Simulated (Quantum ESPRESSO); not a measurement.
Output of a Quantum ESPRESSO run (abridged):

```
     G-vector sticks info
     --------------------
     sticks:   dense  smooth     PW     G-vecs:    dense   smooth      PW
     Sum        5361    2689    737               245329    86773   12489

     bravais-lattice index     =            8
     lattice parameter (alat)  =      10.9923  a.u.
     unit-cell volume          =    1816.4492 (a.u.)^3
     number of atoms/cell      =           20
     number of atomic types    =            3
     number of electrons       =       160.00
     number of Kohn-Sham states=           96
     kinetic-energy cutoff     =      50.0000  Ry
     charge density cutoff     =     400.0000  Ry
     scf convergence threshold =      1.0E-10
     mixing beta               =       0.4000
     number of iterations used =            8  plain     mixing
     Exchange-correlation= SLA  PW   PBE  PBE
                           (   1   4   3   4   0   0   0)

     crystal axes: (cart. coord. in units of alat)
               a(1) = (   1.000000   0.000000   0.000000 )
               a(2) = (   0.000000   1.396092   0.000000 )
               a(3) = (   0.000000   0.000000   0.979587 )

     reciprocal axes: (cart. coord. in units 2 pi/alat)
               b(1) = (  1.000000  0.000000  0.000000 )
               b(2) = (  0.000000  0.716285  0.000000 )
               b(3) = (  0.000000  0.000000  1.020839 )

     ./la_pbe_v1.uspp.F.UPF
     Pseudo is Ultrasoft + core correction, Zval = 11.0
     Using radial grid of  995 points,  8 beta functions with:
     Q(r) pseudized with  8 coefficients,  rinner =    1.700   1.700   1.700
                                                       1.700   1.700   1.700
                                                       1.700

     ./sc_pbe_v1.uspp.F.UPF
     Pseudo is Ultrasoft + core correction, Zval = 11.0
     Using radial grid of  849 points,  6 beta functions with:
     Q(r) pseudized with  6 coefficients,  rinner =    1.200   1.200   1.200
   [... lines left out ...]
        18        O      tau(  18) = (  0.2037200  0.4464800  0.2036200  )
        19        O      tau(  19) = (  0.7037200  0.4464800  0.2963800  )
        20        O      tau(  20) = (  0.2962800  0.5535200  0.7036200  )

     number of k points=     8  Gaussian smearing, width (Ry)=  0.0007
                       cart. coord. in units 2pi/alat
        k(    1) = (   0.0000000   0.0000000   0.0000000), wk =   0.1111111
        k(    2) = (   0.0000000   0.0000000   0.3402796), wk =   0.2222222
        k(    3) = (   0.0000000  -0.3581427   0.0000000), wk =   0.1111111
        k(    4) = (   0.0000000  -0.3581427   0.3402796), wk =   0.2222222
        k(    5) = (   0.3333333   0.0000000   0.0000000), wk =   0.2222222
        k(    6) = (   0.3333333   0.0000000   0.3402796), wk =   0.4444444
        k(    7) = (   0.3333333  -0.3581427   0.0000000), wk =   0.2222222
        k(    8) = (   0.3333333  -0.3581427   0.3402796), wk =   0.4444444

     Dense  grid:   245329 G-vectors     FFT dimensions: (  72, 100,  72)

     Smooth grid:    86773 G-vectors     FFT dimensions: (  50,  72,  50)

     Initial potential from superposition of free atoms

     starting charge     159.8621, renormalised to     160.0000

     negative rho (up, down):  2.792E-01 0.000E+00
     Self-consistent Calculation

     iteration #  1     ecut=    50.00 Ry     beta= 0.40
     Davidson diagonalization with overlap

---- Real-time Memory Report at c_bands before calling an iterative solver
          2219 MiB given to the printing process from OS
           322 MiB allocation reported by mallinfo(arena+hblkhd)
------------------
     ethr =  1.00E-02,  avg # of iterations =  2.0

     negative rho (up, down):  2.783E-01 0.000E+00

     total energy              =   -1176.62077645 Ry
     estimated scf accuracy    <       6.55996258 Ry

     iteration #  2     ecut=    50.00 Ry     beta= 0.40
     Davidson diagonalization with overlap

---- Real-time Memory Report at c_bands before calling an iterative solver
          2482 MiB given to the printing process from OS
           397 MiB allocation reported by mallinfo(arena+hblkhd)
------------------
     ethr =  4.10E-03,  avg # of iterations =  3.0

     negative rho (up, down):  2.539E-01 0.000E+00

     total energy              =   -1178.50635982 Ry
   [... lines left out ...]
     estimated scf accuracy    <       0.12495785 Ry

   [... 13 blocks of this kind left out ...]

     iteration # 17     ecut=    50.00 Ry     beta= 0.40
     Davidson diagonalization with overlap

---- Real-time Memory Report at c_bands before calling an iterative solver
          2499 MiB given to the printing process from OS
           418 MiB allocation reported by mallinfo(arena+hblkhd)
------------------
     ethr =  2.40E-12,  avg # of iterations =  4.0

     negative rho (up, down):  2.069E-01 0.000E+00

     total energy              =   -1178.59923724 Ry
     estimated scf accuracy    <          1.3E-09 Ry

     iteration # 18     ecut=    50.00 Ry     beta= 0.40
     Davidson diagonalization with overlap

---- Real-time Memory Report at c_bands before calling an iterative solver
          2499 MiB given to the printing process from OS
           418 MiB allocation reported by mallinfo(arena+hblkhd)
------------------
     ethr =  8.09E-13,  avg # of iterations =  4.0

     negative rho (up, down):  2.069E-01 0.000E+00
     End of self-consistent calculation

          k = 0.0000 0.0000 0.0000 ( 10843 PWs)   bands (ev):

   -36.9773 -36.9749 -36.9727 -36.9704 -20.0306 -20.0025 -19.9448 -19.9160
   -15.8144 -15.7835 -15.7834 -15.7809 -15.7775 -15.7560 -15.6819 -15.6601
   -15.6590 -15.6566 -15.6509 -15.6415  -6.9660  -6.5593  -6.5503  -6.5174
    -6.3599  -6.2236  -6.0199  -6.0100  -5.7689  -5.7455  -5.4123  -5.3908
    -3.7314  -3.7181  -3.6253  -3.6135  -3.5760  -3.3251  -3.2004  -2.9804
    -2.9010  -2.6529  -2.6228  -2.3500   6.5536   6.8111   6.8360   6.8612
     7.3256   7.4614   7.5248   7.5950   7.7398   7.7497   7.8044   7.8196
     8.0304   8.2297   8.2754   8.3016   8.3066   8.3769   8.4414   8.4518
     8.4599   8.6933   8.6969   8.9054   9.0390   9.0438   9.1313   9.1410
     9.1493   9.4025   9.5505   9.6512   9.6883   9.7617   9.9016   9.9179
    13.8931  14.1679  14.2567  14.6240  14.6297  14.7118  14.7883  14.9295
    14.9828  15.0314  15.0337  15.0767  15.0939  15.1155  15.1598  15.1853

     occupation numbers
     1.0000   1.0000   1.0000   1.0000   1.0000   1.0000   1.0000   1.0000
     1.0000   1.0000   1.0000   1.0000   1.0000   1.0000   1.0000   1.0000
     1.0000   1.0000   1.0000   1.0000   1.0000   1.0000   1.0000   1.0000
     1.0000   1.0000   1.0000   1.0000   1.0000   1.0000   1.0000   1.0000
     1.0000   1.0000   1.0000   1.0000   1.0000   1.0000   1.0000   1.0000
     1.0000   1.0000   1.0000   1.0000   1.0000   1.0000   1.0000   1.0000
     1.0000   1.0000   1.0000   1.0000   1.0000   1.0000   1.0000   1.0000
     1.0000   1.0000   1.0000   1.0000   1.0000   1.0000   1.0000   1.0000
     1.0000   1.0000   1.0000   1.0000   1.0000   1.0000   1.0000   1.0000
     1.0000   1.0000   1.0000   1.0000   1.0000   1.0000   1.0000   1.0000
     0.0000   0.0000   0.0000   0.0000   0.0000   0.0000   0.0000   0.0000
     0.0000   0.0000   0.0000   0.0000   0.0000   0.0000   0.0000   0.0000

          k = 0.0000 0.0000 0.3403 ( 10864 PWs)   bands (ev):

   -36.9762 -36.9738 -36.9738 -36.9715 -20.0118 -19.9832 -19.9642 -19.9352
   -15.8021 -15.7887 -15.7554 -15.7504 -15.7470 -15.7401 -15.6993 -15.6883
   [... lines left out ...]
     the Fermi energy is    12.0126 ev
!    total energy              =   -1178.59923724 Ry
   [... lines left out ...]
     atom    9 type  3   force =     0.00057746    0.00000000   -0.00005339
     atom   10 type  3   force =    -0.00057746    0.00000000    0.00005339
     atom   11 type  3   force =    -0.00057746   -0.00000000   -0.00005339
     atom   12 type  3   force =     0.00057746    0.00000000    0.00005339
     atom   13 type  3   force =     0.00032890    0.00021710    0.00051242
     atom   14 type  3   force =    -0.00032890   -0.00021710   -0.00051242
     atom   15 type  3   force =    -0.00032890   -0.00021710    0.00051242
     atom   16 type  3   force =     0.00032890    0.00021710   -0.00051242
     atom   17 type  3   force =     0.00032890   -0.00021710   -0.00051242
     atom   18 type  3   force =    -0.00032890    0.00021710    0.00051242
     atom   19 type  3   force =    -0.00032890    0.00021710   -0.00051242
     atom   20 type  3   force =     0.00032890   -0.00021710    0.00051242

     Total force =     0.002857     Total SCF correction =     0.000004

     negative rho (up, down):  2.069E-01 0.000E+00
          total   stress  (Ry/bohr**3)                   (kbar)     P=        9.45
   0.00007118   0.00000000   0.00000000           10.47        0.00        0.00
   0.00000000   0.00007267   0.00000000            0.00       10.69        0.00
   0.00000000   0.00000000   0.00004888            0.00        0.00        7.19

   JOB DONE.
```

Q: What input produced this log?

A: Other spellings and defaults could give the same log, and not every line can be read from it. The input that was run (DFT, PBE, plane waves, GBRV 1.5 ultrasoft (PBE) pseudopotentials):

```fortran
&CONTROL
   calculation = 'scf'
   prefix = 'pwscf'
   outdir = './tmp'
   pseudo_dir = './'
   verbosity = 'high'
   tprnfor = .true.
   tstress = .true.
/
&SYSTEM
   ibrav = 8
   celldm(1) = 10.99230632
   celldm(2) = 1.3960916835
   celldm(3) = 0.9795866442
   nat = 20
   ntyp = 3
   ecutwfc = 50
   ecutrho = 400
   occupations = 'smearing'
   smearing = 'gauss'
   degauss = 0.000734986
/
&ELECTRONS
   conv_thr = 1.0d-10
   mixing_beta = 0.4
/
ATOMIC_SPECIES
La   138.9055  la_pbe_v1.uspp.F.UPF
Sc    44.9559  sc_pbe_v1.uspp.F.UPF
O     15.9990  o_pbe_v1.2.uspp.F.UPF
ATOMIC_POSITIONS {crystal}
La    0.95538000    0.25000000    0.01146000
La    0.04462000    0.75000000    0.98854000
La    0.54462000    0.75000000    0.51146000
La    0.45538000    0.25000000    0.48854000
Sc    0.50000000    0.00000000    0.00000000
Sc    0.00000000    0.00000000    0.50000000
Sc    0.00000000    0.50000000    0.50000000
Sc    0.50000000    0.50000000    0.00000000
O     0.53377000    0.25000000    0.89948000
O     0.46623000    0.75000000    0.10052000
O     0.96623000    0.75000000    0.39948000
O     0.03377000    0.25000000    0.60052000
O     0.29628000    0.94648000    0.70362000
O     0.70372000    0.05352000    0.29638000
O     0.20372000    0.05352000    0.20362000
O     0.79628000    0.94648000    0.79638000
O     0.79628000    0.55352000    0.79638000
O     0.20372000    0.44648000    0.20362000
O     0.70372000    0.44648000    0.29638000
O     0.29628000    0.55352000    0.70362000
K_POINTS {automatic}
3 2 3  0 0 0
```

The starting cell comes from a database of computed structures (which also holds hypothetical and non-ambient phases and stackings), without a prior relaxation at this level. Its lattice was rescaled by a random factor within 2.5 % of one.
